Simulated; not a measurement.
Base system: PbI₂ in the CdI2 type structure (space group P-3m1, No. 164; a = 4.559 Å, c = 6.973 Å). Axes: x lies along a and z along c of the hexagonal cell.

The values are results of DFT with PBE-D3(BJ), PAW potentials and a 420 eV plane-wave cutoff, spin-orbit coupling left out, earlier PAW set, not measurements.

Before the change:

| Item | Result |
|---|---|
| Band gap | 2.19 eV |
| Electron mass | 0.23, 0.23, 1.0 mₑ (at A) |
| Pressure | 0.0 kbar |

Modification: the symmetric strain tensor [-0.0096 -0.0100 -0.0155; -0.0100 0.0136 0.0001; -0.0155 0.0001 0.0198]; the atoms relax in the strained cell.

Predict the new band gap, electron mass and pressure.

The band gap increases by 0.06 eV, from 2.19 eV to 2.25 eV; the electron mass (principal values) becomes 0.22, 0.27, 1.1 mₑ (at A) (base: 0.23, 0.23, 1.0 mₑ (at A)); the pressure (mean of the normal stresses, compression positive) goes from zero to -2.4 kbar.

With I and Pb present, leaving out spin-orbit coupling can change the band edges. Masses are band curvatures over ±0.01 Å⁻¹ around the edge. Whether these cells are dynamically stable was not tested.
